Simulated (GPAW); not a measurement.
# How a calculation on Mg₆BiMo (Amm2, 8 atoms in the cell) responds to its settings

```cif
data_BiMg6Mo
_chemical_formula_sum 'Mg6 Bi1 Mo1'
_space_group_name_H-M_alt 'P 1'
_space_group_IT_number 1
_cell_length_a 5.09639
_cell_length_b 6.17863
_cell_length_c 6.17863
_cell_angle_alpha 61.224
_cell_angle_beta 90.000
_cell_angle_gamma 90.000
loop_
_space_group_symop_operation_xyz
  'x, y, z'
loop_
_atom_site_label
_atom_site_type_symbol
_atom_site_fract_x
_atom_site_fract_y
_atom_site_fract_z
_atom_site_occupancy
Mg1 Mg 0.00000 0.32259 0.83907 1
Mg2 Mg 0.00000 0.83907 0.32259 1
Mg3 Mg 0.00000 0.33437 0.33437 1
Mg4 Mg 0.50000 0.15276 0.67498 1
Mg5 Mg 0.50000 0.67498 0.15276 1
Mg6 Mg 0.50000 0.16657 0.16657 1
Bi1 Bi 0.50000 0.67227 0.67227 1
Mo1 Mo 0.00000 0.83738 0.83738 1
```

Base run A: LDA (Perdew-Wang 92), GPAW PAW datasets LDA (gpaw-data 1.0.1) in GPAW, self-consistent single point.

Its settings: mode = pw; ecut = 800 eV; xc = LDA; kpts = 3 3 3; mesh shift (steps) = 0 0 0; occupations.name = methfessel-paxton; occupations.width = 0.2 eV; occupations.order = 1; nbands = -12; convergence.density = 1e-05 e/electron; convergence.energy = 1e-05 eV/electron; symmetry.symmorphic = false; symmetry.tolerance = 0.0005; maxiter = 120.

The starting cell comes from a database of computed structures (which also holds hypothetical and non-ambient phases and stackings), without a prior relaxation at this level. Spin polarisation is off. In the base run, with a pressure of about -4 GPa the cell is away from its equilibrium volume at this level. Without a gap this mesh is coarse (it stands for a supercell whose shortest vector is 15 Å).

ΔF is the free energy per atom less that of run A. 

Run A gave: pressure (GPa) -3.56; largest force (eV/Å) 0.172; iterations 27.

Runs:
- B: eigensolver = {name: davidson, niter: 1}
- C: eigensolver = {name: davidson, niter: 3}
- D: eigensolver = {name: davidson, niter: 5}
- E: eigensolver = rmm-diis
- F: eigensolver = {name: rmm-diis, niter: 5}
- G: eigensolver = cg
- H: eigensolver = {name: cg, niter: 2}

Which runs reach the base run's state, and which is quickest in iterations?

Runs B, C, D, E, F, G, H gave the same state as A (within 1 meV/atom). The fewest iterations to that state were 24 (C, D); the most were 42.

| run | ΔF (meV/atom) | pressure (GPa) | largest force (eV/Å) | iterations |
|---|---|---|---|---|
| A | 0.00 | -3.56 | 0.172 | 27 |
| B | 0.00 | -3.56 | 0.172 | 27 |
| C | 0.00 | -3.56 | 0.172 | 24 |
| D | 0.00 | -3.56 | 0.171 | 24 |
| E | 0.00 | -3.56 | 0.172 | 42 |
| F | 0.00 | -3.56 | 0.171 | 34 |
| G | 0.00 | -3.56 | 0.171 | 26 |
| H | 0.00 | -3.56 | 0.172 | 32 |
